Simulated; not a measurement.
How far PBE and PBEsol part for TiO2, tensor shear ε_xz = +3.65 %

Base system: TiO2 in the anatase structure (space group I4_1/amd, No. 141; a = 3.7984 Å, c = 9.7038 Å). Axes: x, y, z lie along a, b, c of the conventional cell.

(Cell as relaxed with PBE.)

Levels (PAW, earlier PAW set): PBE (420 eV, scalar-relativistic without spin-orbit coupling); PBEsol (420 eV, no SOC).

Each level relaxes its own structure.

| base | PBE | PBEsol |
|---|---|---|
| volume per atom | 11.67 Å³ | 11.32 Å³ |
| lattice parameter a | 3.798 Å | 3.770 Å |
| band gap | 2.13 eV | 2.11 eV |

It is then changed as follows: a pure shear with ε_xz = ε_zx = 0.0365; the atoms relax in the strained cell.

```tsv
quantity	PBE	PBEsol
band gap	2.15 eV	…
pressure (mean of the normal stresses, compression positive)	-0.35 GPa	…
shortest interatomic distance	1.946 Å	…
shift of the gap caused by the change	+0.02 eV	…
```

**Question.** Given the PBE results, estimate those of PBEsol.

**Answer.** 
- band gap, PBEsol: 2.13 eV
- pressure (mean of the normal stresses, compression positive), PBEsol: -0.39 GPa
- shortest interatomic distance, PBEsol: 1.923 Å
- shift of the gap caused by the change, PBEsol: +0.02 eV

PBE's band gap lies 0.02 eV above PBEsol's; PBE's shortest interatomic distance lies 0.023 Å above PBEsol's (1.2 %); the two agree on the shift of the gap caused by the change. Neither level is exact; PBEsol is the comparison here, not a measurement.

Stability against distortions was not tested. The final runs are not spin-polarised.
